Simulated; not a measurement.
Base system: Ca(OH)$_{2}$ (space group P-3m1, No. 164; a = 3.5612 Å, c = 4.7677 Å; layered).

The change: a hydrostatic pressure of 3 GPa.

Levels (PAW): PBEsol (420 eV, without spin-orbit coupling); HSE06 (420 eV, no spin-orbit coupling).

The geometry is relaxed with PBEsol.

| Property | Value |
|---|---|
| PBEsol lowest conduction level above the VBM at special points | Γ 4.46 eV; M 5.72 eV; A 6.26 eV |

Q: What does HSE06 give at this geometry for the lowest conduction level above the VBM at special points?

A: The lowest conduction level above the VBM at special points goes from Γ 4.46 eV; M 5.72 eV; A 6.26 eV to Γ 6.40 eV; M 7.76 eV; A 8.30 eV.

Single points use the geometry relaxed with PBEsol. The levels and masses belong to the bands next to the band gap. Load acts through the strain it causes; cell and atoms are relaxed under it. No phonon test of stability was made. No dispersion term is included in the PBEsol runs.
